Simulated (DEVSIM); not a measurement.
Device: illuminated In0.49Ga0.51P p-on-n cell, one wavelength, at 400 K.

Layer 1 from the left is In0.49Ga0.51P, thickness (μm) 0.130, Na (cm⁻³) 6.2e17, τn (s) 4.8e-10, τp (s) 2.8e-10, absorption coefficient (cm⁻¹) 18000. Layer 2 from the left is In0.49Ga0.51P, thickness (μm) 1.10, Nd (cm⁻³) 1.1e17, τn (s) 9.7e-10, τp (s) 9.7e-10, absorption coefficient (cm⁻¹) 18000.

Left contact: ohmic, minority electron recombination velocity 6e6 cm/s. Right contact: ohmic, minority hole recombination velocity 30 cm/s. Voltage is applied to the left contact. Recombination: SRH at mid-gap, radiative, Auger. Light enters at the left, 1.6e17 photons cm⁻² s⁻¹, one pass, no reflection. Mobility is constant in doping.

Constants are typed, rounded textbook-type inputs, not results; the design itself was drawn at random and stands for no fabricated device. Values at 300 K; Nc and Nv go as T^1.5, mobilities as T to minus their exponent, the gap by Varshni's rule with the affinity fixed.

In0.49Ga0.51P: gap (eV) 1.89, affinity (eV) 4, permittivity 11.8, Nc (cm⁻³) 9e17, Nv (cm⁻³) 1.3e19, μn (cm²/Vs) 1500, μp (cm²/Vs) 80, T exponent of μn 1.66, T exponent of μp 2, B (cm³/s) 1e-10, Cn (cm⁶/s) 3e-30, Cp (cm⁶/s) 3e-30, Varshni α (eV/K) 0.0005, Varshni β (K) 250.

DEVSIM, 1D drift-diffusion, Boltzmann statistics, complete ionisation; no tunnelling, impact ionisation, image-force lowering or self-heating.

Task: What does the simulation give for the short-circuit current, the potential step across the device at zero bias, the open-circuit voltage?

Result: short-circuit current 14.6 mA/cm²; potential step across the device at zero bias 1.642 V; open-circuit voltage 1.089 V.
